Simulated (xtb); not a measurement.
xtb 6.7.1, GFN2-xTB: Zr(OtBu)2(MeCp)2 (CC(C)(C)[O][Zr+2][O]C(C)(C)C.C[c-]1cccc1.C[c-]1cccc1), 55 atoms. The geometry is a generated start, not checked to be a minimum at this level.

| Property | Result |
|---|---|
| method | GFN2-xTB |
| --acc | 1 (default) |
| --etemp (K) | 300 (default) |
| detailed input (--input) | none: ANC optimiser, Lindh (1995) Hessian, microcycle=20, maxdispl=1.0, hlow=0.01 (default) |
| basis functions | 130 |
| valence electrons | 128 |

Charge 0 and multiplicity 1 are set for this test and not shown to be the ground state.

The structure is relaxed from this start with --opt LEVEL for the levels crude, sloppy, loose, lax, normal, tight, vtight, extreme, once each. Up to the end of the extreme run atoms move by at most 0.68 Å along an axis.

Q: Which level is enough to come within 1 meV of the tightest end point?

A: vtight: 74 cycles against 86, ending 0.015 meV above.

```tsv
level	cycles	energy above the extreme run (meV)	gradient norm (eV/Å)
crude	1	21	0.096
sloppy	1	21	0.096
loose	1	21	0.096
lax	1	21	0.096
normal	19	2.6	0.035
tight	29	2.0	0.0081
vtight	74	0.015	0.0080
extreme	86	—	0.0021
```
